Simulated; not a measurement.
The parent structure is YCo$_{3}$B$_{2}$ (space group P6/mmm, No. 191; a = 4.947 Å, c = 2.980 Å; non-magnetic). Axes: x lies along a and z along c of the hexagonal cell.

All numbers come from Kohn–Sham DFT with the PBEsol functional, run with PAW and 420 eV plane waves, no SOC.

Base values:

| Property | Value |
|---|---|
| Pressure | 0.0 GPa |

It is then changed as follows: the symmetric strain tensor [0.0148 0.0153 0.0025; 0.0153 0.0035 0.0035; 0.0025 0.0035 -0.0057], atoms relaxed at fixed cell.

**Question.** How does this affect the pressure?

**Answer.** The pressure (mean of the normal stresses, compression positive) goes from zero to -2.6 GPa.

**Question.** Predict the new energy relative to the base.

**Answer.** The energy goes up by 7.5 meV/atom.

Without a gap, meshes like the base's 11×11×16 leave anisotropic stresses uncertain by several tenths of a GPa, and small strain energies with them. Stability against distortions was not tested. Starting moments died away, wholly or in part, for the base; another magnetic solution may exist. All final runs are without spin polarisation.
